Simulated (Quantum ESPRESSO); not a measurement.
Quantum ESPRESSO run on Hf5Al3N (P6_3/mcm, 18 atoms in the cell): self-consistent single point

Method of the run: LDA (PZ), GBRV 1.5 ultrasoft (LDA) pseudopotentials (plane waves; Quantum ESPRESSO).

The input file:

```fortran
&CONTROL
  calculation = 'scf'
  prefix = 'Hf5Al3N'
  outdir = './out'
  pseudo_dir = './'
  tprnfor = .true.
  tstress = .true.
/
&SYSTEM
  ibrav = 0
  nat = 18
  ntyp = 3
  ecutwfc = 40
  ecutrho = 320
  occupations = 'smearing'
  smearing = 'marzari-vanderbilt'
  degauss = 0.0099958
/
&ELECTRONS
  conv_thr = 1.0d-10
  mixing_beta = 0.4
/
ATOMIC_SPECIES
Hf   178.4900  hf_lda_v1.uspp.F.UPF
Al    26.9815  al_lda_v1.uspp.F.UPF
N     14.0070  n_lda_v1.2.uspp.F.UPF
ATOMIC_POSITIONS {crystal}
Hf    0.3333333333    0.6666666667    0.5000000000
Hf    0.6666666667    0.3333333333    0.5000000000
Hf    0.6666666667    0.3333333333    0.0000000000
Hf    0.3333333333    0.6666666667    0.0000000000
Hf    0.0000000000    0.7758600000    0.7500000000
Hf    0.0000000000    0.2241400000    0.2500000000
Hf    0.2241400000    0.0000000000    0.2500000000
Hf    0.7758600000    0.0000000000    0.7500000000
Hf    0.2241400000    0.2241400000    0.7500000000
Hf    0.7758600000    0.7758600000    0.2500000000
Al    0.0000000000    0.4033700000    0.7500000000
Al    0.0000000000    0.5966300000    0.2500000000
Al    0.5966300000    0.0000000000    0.2500000000
Al    0.4033700000    0.0000000000    0.7500000000
Al    0.5966300000    0.5966300000    0.7500000000
Al    0.4033700000    0.4033700000    0.2500000000
N     0.0000000000    0.0000000000    0.5000000000
N     0.0000000000    0.0000000000    0.0000000000
K_POINTS {automatic}
4 4 5  0 0 0
CELL_PARAMETERS {angstrom}
   8.1026334910     0.0000000000     0.0000000000
  -4.0513167455     7.0170864408     0.0000000000
   0.0000000000     0.0000000000     5.6754260000
```

Output, abridged:

```
     Message from routine setup:
     using ibrav=0 with symmetry is DISCOURAGED, use correct ibrav instead
     G-vector sticks info
     --------------------
     sticks:   dense  smooth     PW     G-vecs:    dense   smooth      PW
     Sum        5185    2587    721               210649    74545   10847

     bravais-lattice index     =            0
     lattice parameter (alat)  =      15.3118  a.u.
     unit-cell volume          =    2177.5999 (a.u.)^3
     number of atoms/cell      =           18
     number of atomic types    =            3
     number of electrons       =       148.00
     number of Kohn-Sham states=           89
     kinetic-energy cutoff     =      40.0000  Ry
     charge density cutoff     =     320.0000  Ry
     scf convergence threshold =      1.0E-10
     mixing beta               =       0.4000
     number of iterations used =            8  plain     mixing
     Exchange-correlation= SLA  PZ   NOGX NOGC
                           (   1   1   0   0   0   0   0)

     crystal axes: (cart. coord. in units of alat)
               a(1) = (   1.000000   0.000000   0.000000 )
               a(2) = (  -0.500000   0.866025   0.000000 )
               a(3) = (   0.000000   0.000000   0.700442 )

     reciprocal axes: (cart. coord. in units 2 pi/alat)
               b(1) = (  1.000000  0.577350 -0.000000 )
               b(2) = (  0.000000  1.154701  0.000000 )
               b(3) = (  0.000000 -0.000000  1.427670 )

     ./hf_lda_v1.uspp.F.UPF
     Pseudo is Ultrasoft + core correction, Zval = 12.0
     Using radial grid of  921 points,  8 beta functions with:
     Q(r) pseudized with  6 coefficients,  rinner =    1.200   1.200   1.200
                                                       1.200   1.200   1.200
                                                       1.200

     ./al_lda_v1.uspp.F.UPF
     Pseudo is Ultrasoft + core correction, Zval =  3.0
   [... lines left out ...]
                       cart. coord. in units 2pi/alat
        k(    1) = (   0.0000000   0.0000000   0.0000000), wk =   0.0250000
        k(    2) = (   0.0000000   0.0000000   0.2855339), wk =   0.0500000
        k(    3) = (   0.0000000   0.0000000   0.5710679), wk =   0.0500000
        k(    4) = (   0.0000000   0.2886751   0.0000000), wk =   0.1500000
        k(    5) = (   0.0000000   0.2886751   0.2855339), wk =   0.3000000
        k(    6) = (   0.0000000   0.2886751   0.5710679), wk =   0.3000000
        k(    7) = (   0.0000000  -0.5773503   0.0000000), wk =   0.0750000
        k(    8) = (   0.0000000  -0.5773503   0.2855339), wk =   0.1500000
        k(    9) = (   0.0000000  -0.5773503   0.5710679), wk =   0.1500000
        k(   10) = (   0.2500000   0.4330127   0.0000000), wk =   0.1500000
        k(   11) = (   0.2500000   0.4330127   0.2855339), wk =   0.3000000
        k(   12) = (   0.2500000   0.4330127   0.5710679), wk =   0.3000000

     Dense  grid:   210649 G-vectors     FFT dimensions: (  90,  90,  64)

     Smooth grid:    74545 G-vectors     FFT dimensions: (  64,  64,  48)

     Initial potential from superposition of free atoms

     starting charge     127.9868, renormalised to     148.0000

     negative rho (up, down):  1.249E+00 0.000E+00
     Self-consistent Calculation

     iteration #  1     ecut=    40.00 Ry     beta= 0.40
     Davidson diagonalization with overlap
     ethr =  1.00E-02,  avg # of iterations =  4.1

     negative rho (up, down):  1.145E+00 0.000E+00

     total energy              =   -1662.15002971 Ry
     estimated scf accuracy    <      30.79242646 Ry

     iteration #  2     ecut=    40.00 Ry     beta= 0.40
     Davidson diagonalization with overlap
     ethr =  1.00E-02,  avg # of iterations =  4.1

     negative rho (up, down):  1.131E+00 0.000E+00

     total energy              =   -1663.56226960 Ry
     estimated scf accuracy    <      14.93017955 Ry

     iteration #  3     ecut=    40.00 Ry     beta= 0.40
     Davidson diagonalization with overlap
     ethr =  1.00E-02,  avg # of iterations =  2.8

     negative rho (up, down):  1.121E+00 0.000E+00

     total energy              =   -1665.40891546 Ry
     estimated scf accuracy    <      12.26507458 Ry

   [... 12 blocks of this kind left out ...]

     iteration # 16     ecut=    40.00 Ry     beta= 0.40
     Davidson diagonalization with overlap
     ethr =  1.71E-12,  avg # of iterations =  4.2

     negative rho (up, down):  1.128E+00 0.000E+00

     total energy              =   -1666.88571044 Ry
     estimated scf accuracy    <          3.1E-10 Ry

     iteration # 17     ecut=    40.00 Ry     beta= 0.40
     Davidson diagonalization with overlap
     ethr =  2.10E-13,  avg # of iterations =  3.4

     negative rho (up, down):  1.128E+00 0.000E+00
     End of self-consistent calculation

          k = 0.0000 0.0000 0.0000 (  9357 PWs)   bands (ev):

   -49.4749 -49.4561 -49.4520 -49.4520 -49.4428 -49.4428 -49.0151 -49.0150
   -48.9341 -48.9340 -18.4650 -18.3626 -18.3520 -18.2289 -18.2026 -18.2026
   -18.2022 -18.1951 -18.1951 -18.1888 -18.1888 -18.0463 -18.0287 -18.0287
   -18.0163 -18.0163 -18.0095 -18.0095 -17.9876 -17.9459 -17.7754 -17.7754
   -17.7691 -17.7691 -17.6470 -17.6470 -17.6436 -17.6436 -17.0760 -17.0759
    -2.3702  -1.6983   4.3841   5.9995   6.2925   6.2925   6.7563   6.7563
     7.5229   7.9344   7.9344   8.2946   8.5008   8.5008   8.9406   9.3842
     9.5524   9.8482   9.8482  10.0177  10.0177  10.5334  10.5334  11.0503
    11.0503  11.3053  11.3053  11.3153  11.3467  11.6111  11.6111  11.9134
    12.1752  12.2054  12.2054  12.5258  12.5979  12.5979  13.3992  13.3992
    13.7512  15.0907  15.0907  15.1471  15.1471  15.3825  15.3948  15.3948
    15.6527

          k = 0.0000 0.0000 0.2855 (  9297 PWs)   bands (ev):

   -49.4731 -49.4579 -49.4512 -49.4512 -49.4437 -49.4437 -49.0074 -49.0074
   -48.9419 -48.9418 -18.4592 -18.3964 -18.2871 -18.2484 -18.2484 -18.2081
   -18.2081 -18.1320 -18.1304 -18.1304 -18.1090 -18.0398 -18.0398 -18.0379
   -18.0175 -18.0095 -18.0095 -17.9997 -17.9997 -17.9494 -17.7644 -17.7644
   -17.7585 -17.7585 -17.6603 -17.6603 -17.6564 -17.6564 -17.1938 -17.1933
    -2.3093  -1.7673   4.5723   6.0586   6.4522   6.4522   6.8490   6.8490
     7.6225   7.8310   7.8319   7.8319   8.1846   8.1846   8.9743   9.7102
     9.8247   9.8247   9.8619   9.9704   9.9704  10.7401  10.8922  10.8922
    11.1524  11.1524  11.3808  11.3808  11.5380  11.5380  11.6335  11.9273
    11.9273  12.0737  12.4613  12.6939  12.6939  12.9124  13.5182  13.5182
    13.6268  14.7004  14.7004  14.9089  14.9857  14.9857  15.2549  15.4983
    15.4984

   [... 10 blocks of this kind left out ...]

     the Fermi energy is    12.3274 ev

!    total energy              =   -1666.88571044 Ry
     estimated scf accuracy    <          2.4E-11 Ry
     smearing contrib. (-TS)   =       0.00197485 Ry
     internal energy E=F+TS    =   -1666.88768529 Ry

   [... lines left out ...]
     atom    7 type  1   force =    -0.01764847    0.00000000   -0.00000000
     atom    8 type  1   force =     0.01764847   -0.00000000    0.00000000
     atom    9 type  1   force =    -0.00882424   -0.01528403    0.00000000
     atom   10 type  1   force =     0.00882424    0.01528403    0.00000000
     atom   11 type  2   force =     0.00085024   -0.00147266    0.00000000
     atom   12 type  2   force =    -0.00085024    0.00147266    0.00000000
     atom   13 type  2   force =     0.00170048   -0.00000000   -0.00000000
     atom   14 type  2   force =    -0.00170048    0.00000000    0.00000000
     atom   15 type  2   force =     0.00085024    0.00147266    0.00000000
     atom   16 type  2   force =    -0.00085024   -0.00147266   -0.00000000
     atom   17 type  3   force =    -0.00000000   -0.00000000   -0.00000000
     atom   18 type  3   force =     0.00000000   -0.00000000   -0.00000000

     Total force =     0.043430     Total SCF correction =     0.000016

     negative rho (up, down):  1.128E+00 0.000E+00
          total   stress  (Ry/bohr**3)                   (kbar)     P=      -86.75
  -0.00058034  -0.00000000  -0.00000000          -85.37       -0.00       -0.00
  -0.00000000  -0.00058034   0.00000000           -0.00      -85.37        0.00
  -0.00000000   0.00000000  -0.00060857           -0.00        0.00      -89.52

   JOB DONE.
```

The run converged in 17 iterations.

The starting cell comes from a database of computed structures (which also holds hypothetical and non-ambient phases and stackings), without a prior relaxation at this level. Its lattice was rescaled by a random factor within 2.5 % of one. With a pressure of about -9 GPa the cell is away from its equilibrium volume at this level.

Cost on one core of a shared machine: roughly 20 min.
